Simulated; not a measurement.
Take Ca in the fcc (Cu type) structure (space group Fm-3m, No. 225; relaxed with 0.1 eV smearing) as the base.

```xyz
1
Lattice="0.0000 2.7632 2.7632 2.7632 0.0000 2.7632 2.7632 2.7632 0.0000" Properties=species:S:1:pos:R:3 pbc="T T T"
Ca     0.0000     0.0000     0.0000
```

Cartesian axes are those of the cell as printed.

Computed with plane-wave PAW DFT at the PBE level (unnamed code 420 eV), without spin-orbit coupling, earlier PAW set.

It is then changed as follows: every lattice vector is stretched by 2.80 %; the atoms relax in the strained cell.

Q: Predict the stress tensor and what it implies for the stiffness.

A: Stress of the strained cell less that of the base (GPa, compression positive):
```
   -1.3     0.0     0.0
    0.0    -1.3     0.0
    0.0     0.0    -1.3
```

Then B = −ΔP/(ΔV/V₀) with ΔV/V₀ = 0.0864 gives secant stiffness values (nonlinear terms included at this strain): B ≈ 15 GPa.

As a check, the harmonic strain energy −½ V₀ Δσ:ε is 14 meV/atom; the computed energy rise is 15 meV/atom.

No phonon test of stability was made.
